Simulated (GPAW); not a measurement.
GPAW run on zinc-blende GaN (2 atoms in the cell; the displaced start has the lower symmetry R3m): relaxation of the atoms.

Method of the run: PBE, GPAW PAW datasets PBE (gpaw-data 1.0.1) (plane waves; GPAW).

The change in words: one atom moved by 0.15 angstrom; convergence.density: default → 1e-05 e/electron; optimizer: default → BFGS; fmax: default → 0.005 eV/Å. Reference geometry:
```
GaN
1.0
    0.00000     2.24870     2.24870
    2.24870     0.00000     2.24870
    2.24870     2.24870     0.00000
Ga N
1 1
Direct
  0.00000   0.00000   0.00000
  0.25000   0.25000   0.25000
```

Reference input (self-consistent single point, DFT PBE, plane waves, GPAW PAW datasets PBE (gpaw-data 1.0.1)): mode = pw; ecut = 900 eV; xc = PBE; kpts = 7 7 7; mesh shift (steps) = 0 0 0; occupations.name = fermi-dirac; occupations.width = 0.02 eV; nbands = -8; convergence.forces = 0.001 eV/Å; convergence.bands = -6; symmetry.symmorphic = false; symmetry.tolerance = 0.0005. This run's input differs from it in these lines:

```diff
@@ -1,2 +1,3 @@
 from ase import Atoms
+from ase.optimize import BFGS
 from ase.units import GPa
@@ -8,3 +9,3 @@
                     [2.248700, 2.248700, 0.000000]],
-              positions=[[0.000000, 0.000000, 0.000000],
+              positions=[[0.086602, 0.086602, 0.086602],
                          [1.124350, 1.124350, 1.124350]],
@@ -17,3 +18,3 @@
             nbands=-8,
-            convergence={'forces': 0.001, 'bands': -6},
+            convergence={'forces': 0.001, 'density': 1e-05, 'bands': -6},
             symmetry={'symmorphic': False, 'tolerance': 0.0005},
@@ -22,2 +23,8 @@
 atoms.calc = calc
+
+opt = BFGS(atoms, logfile='-')
+converged = opt.run(fmax=0.005, steps=40)
+print('Relaxation converged:', converged)
+print('Cell:', atoms.cell.cellpar().round(4))
+print(atoms.get_scaled_positions().round(5))
```

Output, abridged:

```
     iter     time        total  log10-change:
                         energy   eigst   dens  force
iter:   1 --:--:--   -13.709162   +0.49
iter:   2 --:--:--   -13.202582   -1.44  -0.55
iter:   3 --:--:--   -11.856196   -0.81  -0.61
iter:   4 --:--:--   -11.840401   -2.02  -1.06
iter:   5 --:--:--   -11.836984   -2.41  -1.23
iter:   6 --:--:--   -11.836856c  -4.26  -2.35
iter:   7 --:--:--   -11.836238c  -4.36  -2.35
iter:   8 --:--:--   -11.836538c  -3.43  -2.43
iter:   9 --:--:--   -11.836536c  -5.26  -2.42
iter:  10 --:--:--   -11.836393c  -5.69  -2.44
iter:  11 --:--:--   -11.836021c  -4.06  -2.51
iter:  12 --:--:--   -11.836022c  -5.89  -3.92
iter:  13 --:--:--   -11.836022c  -6.89  -3.97
iter:  14 --:--:--   -11.836021c  -7.04  -3.81
iter:  15 --:--:--   -11.836022c  -7.93c -4.11
iter:  16 --:--:--   -11.836022c  -6.93  -4.13
iter:  17 --:--:--   -11.836022c  -6.83  -3.87
iter:  18 --:--:--   -11.836022c  -8.64c -4.96
iter:  19 --:--:--   -11.836022c  -8.60c -4.99
iter:  20 --:--:--   -11.836022c  -9.95c -4.86
iter:  21 --:--:--   -11.836022c  -9.19c -4.99
iter:  22 --:--:--   -11.836022c  -9.73c -5.29c
iter:  23 --:--:--   -11.836022c  -9.86c -5.26c -3.33c
Converged after 23 iterations.

Dipole moment: (-2.202884, -2.202884, -2.202884) |e|*Ang

Energy contributions relative to reference atoms: (reference = -54366.393033)

Kinetic:        +37.898788
Potential:      -33.188779
External:        +0.000000
XC:             -16.724602
Entropy (-ST):   -0.000000
Local:           +0.178572
SIC:             +0.000000
--------------------------
Free energy:    -11.836022
Extrapolated:   -11.836022

Showing only first 2 kpts
 Kpt  Band  Eigenvalues  Occupancy
  0     2      6.64253    2.00000
  0     3      6.64253    2.00000
  0     4      8.35498    0.00000
  0     5     16.80643    0.00000

  1     2      5.07054    2.00000
  1     3      6.08034    2.00000
  1     4     10.95469    0.00000
  1     5     15.17535    0.00000

Fermi level: 7.02475

Gap: 1.712 eV
Transition (v -> c):
   [... lines left out ...]
Atomic positions and initial magnetic moments
Free energy:    -12.057770
Fermi level: 7.02475
Gap: 1.824 eV
Atomic positions and initial magnetic moments
Free energy:    -12.074984
Fermi level: 7.02475
Gap: 1.863 eV
Atomic positions and initial magnetic moments
Free energy:    -12.076658
   [... lines left out ...]

BFGS:    4 --:--:--      -12.076679        0.001044
Relaxation converged: True
Cell: [ 3.1801  3.1801  3.1801 60.     60.     60.    ]
[[0.00963 0.00963 0.00963]
 [0.25962 0.25962 0.25962]]
Energy (eV): -12.076679
Stress tensor:
    -0.090777    -0.000021    -0.000021
    -0.000021    -0.090777    -0.000021
    -0.000021    -0.000021    -0.090777
Stress (GPa, Voigt): [-1.45442e+01 -1.45442e+01 -1.45442e+01 -3.40000e-03 -3.40000e-03
 -3.40000e-03]
```

The run converged. GPAW prints stress with tension positive. 

Summary of the result:
- Free energy E − TS (from the program's reference atoms) = -12.0767 eV
- Top of the valence band (on the code's own zero) = 6.47 eV
- Gap on the k-point mesh = 1.88 eV
- Largest force (vector length) = 0.001 eV/Å
- Relaxation steps = 4

Only the atoms were relaxed. The cell was held fixed, so a compressive stress of about 14.5 GPa remains. The Ga dataset has 3 valence electrons and freezes the 3d shell in the core, so this stress is not a converged PBE value for GaN at this lattice constant.

The starting cell has typed, rounded lattice constants, without a prior relaxation at this level. Its lattice was rescaled by up to half a per cent. For this run, on top of that: one atom moved by 0.15 angstrom. The relaxation brings the atoms back to the zinc-blende arrangement, shifted as a whole in the cell.

Cost on one core of a shared machine: roughly 90 s.
